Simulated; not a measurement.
# PBE against PBEsol: Nb, Nb → Be

Take Nb in the bcc (W type) structure (space group Im-3m, No. 229; a = 3.310 Å) as the base.

(Cell as relaxed with PBE.)

Levels (PAW, earlier PAW set): PBE (420 eV, no spin-orbit coupling); PBEsol (420 eV, no spin-orbit coupling).

Each level relaxes its own structure.

```csv
base,PBE,PBEsol
volume per atom,18.13 Å³,17.50 Å³
lattice parameter a,3.310 Å,3.271 Å
band gap,zero,zero
```

Modification: Be takes the place of Nb on all its sites, then cell and atoms are relaxed.

| quantity | PBE | PBEsol |
|---|---|---|
| shortest interatomic distance | 2.165 Å | (withheld) |
| band gap | zero | (withheld) |

Predict the PBEsol column.


- shortest interatomic distance, PBEsol: 2.158 Å
- band gap, PBEsol: zero

PBE's shortest interatomic distance lies 0.007 Å above PBEsol's (0.3 %); the two agree on the band gap. Neither level is exact; PBEsol is the comparison here, not a measurement.

Stability against distortions was not tested. For Be in this form, whether it has been made was not checked. The final runs are not spin-polarised. This is not the structure that Be has at room temperature and ambient pressure.
